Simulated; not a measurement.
Band offset of SrTiO3/BaTiO3 (001) on KTaO3 by the potential line-up, from a (001) superlattice of 4 unit cells of SrTiO3 and 4 of BaTiO3 (both in the cubic perovskite type), in-plane lattice that of KTaO3; the first cation plane of BaTiO3 is replaced by that of SrTiO3, so both interfaces are alike; the cell holds Sr5O24Ti8Ba3 (BaTiO3 held in this type, which need not be the stable form; untilted and non-polar, as the cell's symmetry holds it, where a distortion can lie lower). Offsets are the edge of BaTiO3 less that of SrTiO3.

Levels used, each named beside its values: PBE (plane waves to 420 eV, PAW); HSE06 (plane waves to 420 eV, PAW). Geometries and values that name no level are of the first. No spin–orbit coupling; the runs are not spin-polarised; PBE gaps are too small against experiment. Its k-point mesh 6×6×1, Fermi–Dirac width 0.01 eV. HSE06 ran on meshes of its own (5×5×5); its edges and gaps are taken over the mesh and over extra points off it, mostly where PBE has its edges.

```
quantity (eV)                                        SrTiO3  BaTiO3
---------------------------------------------------  ------  ------
valence edge over the bulk's mean potential (HSE06)   4.539   3.532
conduction edge over the same (HSE06)                 7.699   6.689
```

In the superlattice the mean electrostatic potential energy in BaTiO3 lies +0.913 eV against that in SrTiO3 (PBE).

Task: Work out the offsets and the type of alignment.

Result: Valence: 3.532 − (4.539) + (+0.913) = -0.09 eV. Conduction: 6.689 − (7.699) + (+0.913) = -0.10 eV. The junction is type II (staggered).
